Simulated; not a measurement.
Start of a relaxation of (Ga,In)(As,Sb) alloy cell Ga4In4As5Sb3 (zinc blende start), prepared with a machine-learned potential:

```
CELL_PARAMETERS angstrom
     -6.14578     6.14481     6.14572
      6.14333    -6.14353     6.14199
      6.14565     6.14340    -6.14444
ATOMIC_POSITIONS crystal
  Ga 0.02264 0.25588 0.75677
  In 0.02386 0.49783 0.51680
  In 0.99932 0.76636 0.25476
  Ga 0.25205 0.00318 0.75050
  In 0.00149 0.99050 0.98476
  Ga 0.24786 0.24937 0.51636
  Ga 0.25747 0.50727 0.23824
  In 0.48215 0.73514 0.74113
  Ga 0.24373 0.73071 0.98570
  In 0.48269 0.98798 0.50048
  In 0.49147 0.24284 0.22372
  In 0.74578 0.51174 0.77120
  Ga 0.49326 0.49767 0.99825
  In 0.75507 0.77433 0.49847
  Ga 0.76252 0.99851 0.26236
  Ga 0.73719 0.25134 0.99957
  As 0.25464 0.49844 0.99487
  As 0.25078 0.76856 0.76380
  As 0.24582 0.01139 0.51578
  As 0.49057 0.25212 0.97614
  Sb 0.24756 0.26162 0.26611
  As 0.48154 0.48808 0.75568
  As 0.48909 0.73669 0.49036
  Sb 0.74646 0.00362 0.00856
  Sb 0.49753 0.98170 0.23674
  Sb 0.76541 0.24690 0.75723
  Sb 0.75408 0.50669 0.50288
  As 0.01864 0.75201 0.00499
  As 0.73313 0.74217 0.23057
  As 0.01943 0.01511 0.74846
  As 0.00252 0.23562 0.50546
  Sb 0.00425 0.49860 0.24330
```

The numbers are results of PBE (plane waves to 420 eV, PAW), not measurements. Spin–orbit coupling is left out. Its k-point mesh 3×3×3, Fermi–Dirac width 0.01 eV.

Held fixed: nothing of the cell; free forces relaxed under 0.03 eV/Å.

Q: What does it relax into, and how much energy is released?

A: The energy falls by 0.134 eV, and the end has space group P1.

```
CELL_PARAMETERS angstrom
     -6.14646     6.13164     6.12878
      6.13506    -6.14777     6.13351
      6.14355     6.14485    -6.14490
ATOMIC_POSITIONS crystal
  Ga 0.02124 0.25298 0.75772
  In 0.01526 0.49472 0.51277
  In 0.00027 0.76394 0.25184
  Ga 0.25101 0.00535 0.75134
  In 0.00518 0.99592 0.98958
  Ga 0.25010 0.24971 0.51876
  Ga 0.25590 0.50575 0.23903
  In 0.48204 0.73687 0.74090
  Ga 0.24345 0.73496 0.98661
  In 0.48417 0.98930 0.49942
  In 0.49706 0.24652 0.23019
  In 0.74546 0.50567 0.76387
  Ga 0.49313 0.49968 0.99578
  In 0.75189 0.76759 0.49565
  Ga 0.76114 0.99728 0.26072
  Ga 0.73935 0.25043 0.00028
  As 0.25373 0.49913 0.99498
  As 0.24744 0.76342 0.76077
  As 0.24615 0.01060 0.51469
  As 0.49542 0.25413 0.98176
  Sb 0.25229 0.26300 0.26685
  As 0.48403 0.49048 0.75501
  As 0.48532 0.73663 0.48768
  Sb 0.74799 0.00447 0.00780
  Sb 0.49794 0.98473 0.23808
  Sb 0.76409 0.24534 0.75906
  Sb 0.75321 0.50637 0.50283
  As 0.01501 0.75229 0.00152
  As 0.73626 0.74586 0.23206
  As 0.01619 0.01355 0.74885
  As 0.00530 0.23618 0.50939
  Sb 0.00298 0.49717 0.24423
```
